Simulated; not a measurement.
Consider the following.

```xyz
2
Lattice="-0.0546 1.7966 1.7966 1.7966 -0.0546 1.7966 1.7966 1.7966 -0.0546" Properties=species:S:1:pos:R:3 pbc="T T T"
C     -0.0008    -0.0008    -0.0008
C      0.8855     0.8855     0.8855
```

Calculation: r2SCAN, rigid bands (plane waves, PAW, scalar-relativistic). Condition of this run: biaxial stress in (111) of -44 GPa (compression positive) (the target of the relaxation). Geometry: cell and atoms relaxed with PBEsol, then loaded as said.

### Question
Predict the hole conductivity mass at 300 K from the diagonal element σ_xx of the conductivity tensor (n e² τ/σ_xx), with x, y and z the Cartesian axes of the cell above.

### Answer
0.44 mₑ.

### Question
Predict the electron conductivity mass (n e² τ/σ_xx) at 300 K in the same way.

### Answer
0.40 mₑ. For both carriers σ_xx, σ_yy and σ_zz are equal, but the tensor is not isotropic: its off-diagonal elements are negative, so the mass is heavier along [111] than in the (111) plane.

### Question
And the band gap?

### Answer
4.10 eV at this level; semilocal functionals usually fall short of the measured gap.

Rigid bands, one relaxation time for all states, no polarons. Spin-orbit coupling is left out. Geometry: cell and atoms relaxed with PBEsol.
